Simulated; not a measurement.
A periodic model of amorphous carbon (C₉₆):

```xyz
96
Lattice="10.0963 -0.0907 0.2044 -0.0907 10.0815 -0.1122 0.2032 -0.1111 9.9485" Properties=species:S:1:pos:R:3 pbc="T T T"
C      9.9257     8.8296     5.8857
C      2.1099     7.0817     4.2194
C      0.8425     1.4470     2.0677
C      2.4855     4.9498     3.1810
C      9.9077     4.4808     3.4823
C      1.4975     3.9932     8.0158
C      5.0869     9.5679     6.2793
C      7.9408     6.0741     0.2996
C      9.3667     6.6086     6.2241
C      6.8990     6.8173     4.8364
C      2.5686     4.1554     0.3890
C      7.3033    -0.0129     7.5764
C     10.0389     6.5616     8.4968
C      8.5229     0.7722     7.6477
C      2.0089     3.6474     3.2442
C      4.9674     2.6309     4.4406
C      4.1340     2.5484     3.5268
C     10.1146     2.3858     6.3955
C      0.6174     2.6333     9.7820
C      8.3088     5.7771     6.5430
C      3.9277     5.9506     5.3779
C      8.4061     0.9099    10.0639
C      6.6165     5.2745     7.9408
C      5.4325     2.4520     6.9154
C      3.7758     5.2499     7.7741
C      2.2787     1.3952     2.3557
C      9.4265     1.0907     6.6089
C      4.9190     2.3827     8.1291
C      4.2305     9.8988     2.5751
C      8.9763     7.7994     5.5954
C      7.9015     3.1829     3.5384
C      0.6577     3.4979     3.7241
C      7.7506     7.9876     4.9427
C      8.0735     1.9903     3.3046
C      8.9092     1.2649     1.2616
C      5.9926     5.4328     6.6808
C      1.6246     6.0512     3.3458
C      2.8706     2.5068     2.9444
C      0.3265     2.4070     4.7110
C      7.2192     0.1351    10.0801
C      8.5788     6.1208     1.5463
C      8.0121     5.4728     7.8819
C      6.4926     5.7249     0.3147
C      6.3922     9.6712     3.7149
C      9.9720     2.3372     8.8301
C      4.4202     9.3848     7.5426
C      1.7799     6.0143     6.5479
C      4.9490     9.6728     3.7643
C      4.9206     9.8100     1.3235
C      7.1833    -0.0710     2.6264
C      5.7651     5.7087     1.5149
C      6.4898     5.8333     2.6973
C      8.9137     1.3928     8.8382
C      9.9358     8.0615     2.3078
C      7.1072     9.3303     4.9391
C      2.5864     6.3620     5.4496
C      5.1324     9.5167     8.7830
C      2.8629     0.0797     2.5848
C      2.2572     8.9184     6.4426
C      2.9509     9.0715     5.1792
C      4.4621     5.2616     9.0840
C      0.5173     6.8764     6.8760
C      6.5077     9.9178     8.7369
C      1.7491     3.4953     9.4026
C     10.0700     0.4700     3.1600
C      4.5756     5.5640     6.5954
C      5.4358     2.5984     5.6773
C      4.3203     9.6183     0.0752
C      9.7877     0.1661     5.6263
C      3.1261     2.8320     9.8363
C      5.9068     6.2992     3.8725
C      3.8613     5.3844     2.9461
C      0.8691     8.3958     6.4437
C      7.0874     5.8642     5.8308
C      3.0673     9.0976     7.5340
C      8.4781     4.4582     3.3739
C      8.8273     6.0450     8.9238
C      5.9002     5.4006     9.1169
C      0.4358     3.1164     7.4363
C      6.3519    10.0082     1.2964
C      9.7451     6.7173     2.2251
C      0.1069     1.9637     0.9969
C      4.1855     2.3755     9.1370
C      7.8659     5.4842     2.6281
C      4.3064     9.4707     5.0779
C      4.3729     5.4278     1.6090
C      6.5313     9.7034     6.2415
C      4.5587     5.9477     4.0601
C      0.1657     1.0520     4.3374
C      2.3118     8.3947     4.0193
C      2.3266     5.0521     7.4943
C      3.6390     5.1592     0.3988
C      8.5107     0.7684     2.6290
C      0.3274     5.8515     2.9018
C      1.9017     9.1871     2.8715
C      0.4417     9.2288     2.5792
```

All values below come from PBE, scalar-relativistic without spin-orbit coupling (plane waves to 420 eV, PAW). In the spin-polarised cell the level spacing at the Fermi energy can part levels of unlike spin.

A CHGNet melt-quench gave the starting glass, which DFT then relaxed. The hot cell started wider than the set density and was brought back towards it in steps. It is the lowest in DFT energy of 2 quenches. It is a model cell: composition and starting density were chosen by hand, and all elements were melted together. No dispersion term was used. A short ab initio anneal came between quench and relaxation. Its density started from a set value of 1.89 and ended at 1.89 g/cm³. Cooling (nominally 410 K/ps over its main leg) ran many orders faster than in experiment, which tends to leave more defects and strain. A cell of this size samples the disorder only roughly. The volume was held where the preparation left it and the shape relaxed, at a PBE pressure of 0.5 GPa. Stress components on the final sampling reach 0.7 GPa. On a 2×2×2 Γ-centred mesh force components of up to 0.33 eV/Å stay, since the relaxation ran on one k-point at (1/4, 1/4, 1/4).

Bonds are counted up to C-C 1.76 Å.

Task: Give the coordination numbers, mean bond lengths and angles.

Result: 
```json
{
 "Mean coordination of C": "2.92 (12 with 2, 80 with 3, 4 with 4)",
 "Mean C-C bond": "1.435 Å (spread 0.063 Å, 140 counted)",
 "Bond angle at C": "mean 119.6°, spread 11.8°"
}
```
